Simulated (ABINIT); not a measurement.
## A self-consistent single point of Li (R-3m, 3 atoms in the cell) with ABINIT

Level of theory: LDA (PW92), norm-conserving pseudopotentials (PseudoDojo nc-sr-04 LDA standard) (plane waves; ABINIT 10.0.3).

This input was run:

```
# Li, PseudoDojo nc-sr-04 LDA standard
pp_dirpath "./"
pseudos "Li.upf"
acell 14.2001528539 14.2001528539 14.2001528539
rprim
         0.2008158401    0.1159410414    0.9727438888
        -0.2008158401    0.1159410414    0.9727438888
         0.0000000000   -0.2318821967    0.9727438753
natom 3
ntypat 1
znucl 3
typat 1 1 1
xred
         0.7770300000    0.7770300000    0.7770300000
         0.2229700000    0.2229700000    0.2229700000
         0.0000000000    0.0000000000    0.0000000000
ecut 37
occopt 7
tsmear 0.2 eV
nband 10
kptopt 1
ngkpt 10 10 10
nshiftk 1
shiftk 0 0 0
nstep 100
toldfe 1.0e-09
prtwf 0
prtden 0
enunit 2
```

The program printed (abridged):

```
 Symmetries : space group R-3 m (#166); Bravais hR (rhombohedral)

 -outvars: echo values of preprocessed input variables --------
            acell      1.4200152854E+01  1.4200152854E+01  1.4200152854E+01 Bohr
             ecut      3.70000000E+01 Hartree
           enunit           2
              ixc       -1012
         kptrlatt       10    0    0      0   10    0      0    0   10
          kptrlen      5.70323125E+01
            natom           3
            nband          10
            ngfft          80      80      80
             nkpt         116
            nstep         100
             nsym          12
           ntypat           1
           occopt           7
            rprim      2.0081584010E-01  1.1594104140E-01  9.7274388880E-01
                      -2.0081584010E-01  1.1594104140E-01  9.7274388880E-01
                       0.0000000000E+00 -2.3188219670E-01  9.7274387530E-01
          spgroup         166
           toldfe      1.00000000E-09 Hartree
           tsmear      7.34986508E-03 Hartree
            typat      1  1  1
             xred      7.7703000000E-01  7.7703000000E-01  7.7703000000E-01
                       2.2297000000E-01  2.2297000000E-01  2.2297000000E-01
                       0.0000000000E+00  0.0000000000E+00  0.0000000000E+00
            znucl        3.00000

== DATASET  1 ==================================================================

 Real(R)+Recip(G) space primitive vectors, cartesian coordinates (Bohr,Bohr^-1):
 R(1)=  2.8516156  1.6463805 13.8131119  G(1)=  0.1753392  0.1012321  0.0241317
 R(2)= -2.8516156  1.6463805 13.8131119  G(2)= -0.1753392  0.1012321  0.0241317
 R(3)=  0.0000000 -3.2927626 13.8131117  G(3)=  0.0000000 -0.2024643  0.0241317
 Unit cell volume ucvol=  3.8910259E+02 bohr^3
 Angles (23,13,12)=  2.31693424E+01  2.31693424E+01  2.31693424E+01 degrees

 getcut: wavevector=  0.0000  0.0000  0.0000  ngfft=  80  80  80
         ecut(hartree)=     37.000   => boxcut(ratio)=   2.05775

12 -1012 1 -1 1944                            pspcod,pspxc,lmax,lloc,mmax
     nproj     2     2

   7.05794955E+01                                ecore*ucvol(ha*bohr**3)

_setup2: Arith. and geom. avg. npw (full set) are    4182.745    4182.734

--- !BeginCycle
solver: {iscf: 7, nstep: 100, nline: 4, wfoptalg: 0, }
tolerances: {toldfe: 1.00E-09, }
...

     iter   Etot(hartree)      deltaE(h)  residm     vres2
 ETOT  1  -21.337992835057    -2.134E+01 6.816E-02 2.928E+01
 ETOT  2  -21.348720763310    -1.073E-02 1.879E-03 9.712E-01
 ETOT  3  -21.348727332535    -6.569E-06 6.309E-04 1.101E-02
 ETOT  4  -21.348727396679    -6.414E-08 4.717E-04 1.622E-04
 ETOT  5  -21.348727397984    -1.304E-09 8.637E-04 5.871E-06
 ETOT  6  -21.348727398061    -7.784E-11 6.103E-05 2.027E-07
 ETOT  7  -21.348727398064    -2.743E-12 1.226E-04 3.198E-09

 At SCF step    7, etot is converged :
  for the second time, diff in etot=  2.743E-12 < toldfe=  1.000E-09

 Cartesian components of stress tensor (hartree/bohr^3)
  sigma(1 1)=  5.22304966E-06  sigma(3 2)= -7.46813635E-14
  sigma(2 2)=  5.22304944E-06  sigma(3 1)=  0.00000000E+00
  sigma(3 3)=  9.79087014E-06  sigma(2 1)=  0.00000000E+00

 ----iterations are completed or convergence reached----

 reduced coordinates (array xred) for    3 atoms
       0.777030000000      0.777030000000      0.777030000000
       0.222970000000      0.222970000000      0.222970000000
       0.000000000000      0.000000000000      0.000000000000
 cartesian forces (eV/Angstrom) at end:
    1     -0.00000000000000    -0.00000000125263     0.03227367543006
    2     -0.00000000000000     0.00000000125263    -0.03227367543006
    3     -0.00000000000000    -0.00000000000000    -0.00000000000000
 frms,max,avg= 1.5213957E-02 3.2273675E-02   0.000E+00  0.000E+00  0.000E+00 e/A
 length scales= 14.200152853900 14.200152853900 14.200152853900 bohr
              =  7.514397248778  7.514397248778  7.514397248778 angstroms
 Fermi (or HOMO) energy (hartree) =   0.01517   Average Vxc (hartree)=  -0.26574
 Eigenvalues (hartree) for nkpt= 116  k points:
 kpt#   1, nband= 10, wtk=  0.00100, kpt=  0.0000  0.0000  0.0000 (reduced coord)
  -1.65750   -1.65697   -1.65615   -0.11470   -0.04150   -0.04144    0.23686    0.24075
   0.49348    0.49572
      occupation numbers for kpt#   1
   2.00000    2.00000    2.00000    2.00000    2.00000    2.00000    0.00000    0.00000
   0.00000    0.00000
 prteigrs : prtvol=0 or 1, do not print more k-points.

 Fermi (or HOMO) energy (eV) =   0.41288   Average Vxc (eV)=  -7.23105
 Eigenvalues (   eV  ) for nkpt= 116  k points:
 kpt#   1, nband= 10, wtk=  0.00100, kpt=  0.0000  0.0000  0.0000 (reduced coord)
 -45.10286  -45.08848  -45.06602   -3.12105   -1.12924   -1.12761    6.44537    6.55105
  13.42831   13.48929
 prteigrs : prtvol=0 or 1, do not print more k-points.

--- !EnergyTerms
comment             : Components of total free energy in Hartree
kinetic             :  1.54315826318266E+01
hartree             :  5.25885645028620E+00
xc                  : -4.72580964379720E+00
Ewald energy        : -7.70185253457092E+00
psp_core            :  1.81390453520386E-01
local_psp           : -1.62529774147181E+01
non_local_psp       : -1.35388626127787E+01
internal            : -2.13476726702317E+01
'-kT*entropy'       : -1.05472783250948E-03
total_energy        : -2.13487273980642E+01
total_energy_eV     : -5.80928416151224E+02
band_energy         : -1.00416910342412E+01
...

-Cartesian components of stress tensor (GPa)         [Pressure= -1.9846E-01 GPa]
- sigma(1 1)=  1.53667401E-01  sigma(3 2)= -2.19720120E-09
- sigma(2 2)=  1.53667394E-01  sigma(3 1)=  0.00000000E+00
- sigma(3 3)=  2.88057296E-01  sigma(2 1)=  0.00000000E+00

 Calculation completed.
```

The run converged in 7 iterations.

The starting cell comes from a database of computed structures (which also holds hypothetical and non-ambient phases and stackings), without a prior relaxation at this level. Its lattice was rescaled by a random factor within 2.5 % of one.

Cost on one core of a shared machine: roughly 5 min.
